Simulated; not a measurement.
CaO under load (space group R-3m), PBE, rigid bands. Condition of this run: biaxial stress in (111) of 4.4 GPa (compression positive) (the target of the relaxation). Band gap 3.60 eV, N_c = 3.91e19 cm⁻³ and N_v = 9.31e19 cm⁻³ at 300 K, conductivity masses of 0.560 mₑ (electrons) and 1.37 mₑ (holes). Take k_BT = 0.02585 eV.

Q: What thermal injection velocity √(2k_BT/πm) limits a ballistic channel?

A: 7.19e6 cm/s for electrons and 4.60e6 cm/s for holes, a ratio of √(m_h/m_e) = 1.56, for dilute carriers.

Q: Find the intrinsic carrier density and the intrinsic Fermi level.

A: n_i = √(N_c N_v) exp(−E_g/2k_BT) = 6.03e19 × exp(−69.63) = 3.5e-11 cm⁻³. The level lies (k_BT/2) ln(N_v/N_c) = 11 meV from mid-gap (positive towards the conduction band). Each 0.1 eV added to the gap lowers n_i by a factor of 6.9.

Q: A film of it is 8 nm thick. Estimate the confinement energies in an infinite well.

A: ħ²π²/(2m t²) = 0.376 eV·nm²/(m/mₑ × t²) gives 10.5 meV for electrons and 4.29 meV for holes, so the gap would widen to about 3.61 eV. Finite barriers and nonparabolic bands lower this, and with several valleys or bands the heaviest mass along the normal sets the lowest level, not this average.

Rigid bands with the computed gap; masses take one relaxation time for all states. Spin-orbit coupling is left out; where it splits the top of the valence band, N_v and the p-type Seebeck coefficient come out somewhat high without it. Geometry: cell and atoms relaxed with PBEsol.
